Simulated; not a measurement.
The parent structure is Yb in the fcc (Cu type) structure (space group Fm-3m, No. 225; a = 5.069 Å).

The values are results of PBEsol (PAW, no spin-orbit coupling), not measurements.

Base values:

The lattice parameter a is 5.069 Å.

The change: full substitution Yb → La, then cell and atoms are relaxed.

Tabulated Pauling electronegativity and covalent radius: Yb 1.10, 1.87 Å; La 1.10, 2.07 Å.

### Question
Estimate the effect on the lattice parameter a.

### Answer
The lattice parameter a grows by 0.0594 Å, from 5.069 Å to 5.129 Å.

The state of the 4f shell was not checked for lower solutions. No phonon test of stability was made. Starting moments died away, wholly or in part, for the base; another magnetic solution may exist. The final runs are not spin-polarised. This is not the structure that La has at room temperature and ambient pressure.
